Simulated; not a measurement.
Consider a (001) superlattice of 3 unit cells of SrTiO3 and 6 of SrZrO3 (both in the cubic perovskite type), in-plane lattice that of SrTiO3; the cell holds Sr9O27Ti3Zr6 (SrZrO3 held in this type, which need not be the stable form; untilted and non-polar, as the cell's symmetry holds it, where a distortion can lie lower).

Methods: PBE (plane waves to 420 eV, PAW); HSE06 (plane waves to 420 eV, PAW). Geometries and values that name no level are of the first. Spin–orbit coupling is left out; the runs are not spin-polarised; PBE gaps are too small against experiment. Its k-point mesh 6×6×1, Fermi–Dirac width 0.01 eV. HSE06 ran on meshes of its own (4×4×1); its edges and gaps are taken over the mesh and over extra points off it, mostly where PBE has its edges.

### Question
Predict its period and gap.

### Answer
The period is 37.65 Å. The in-plane lattice vector comes out as 3.936 Å and the strain of bulk SrZrO3 held on this lattice, in plane and along the normal is -5.65 %, then +3.19 %. The PBE gap of the superlattice over the mesh and listed points off it is 1.87 eV and the HSE06 gap of the superlattice over the mesh and listed points off it is 3.31 eV.
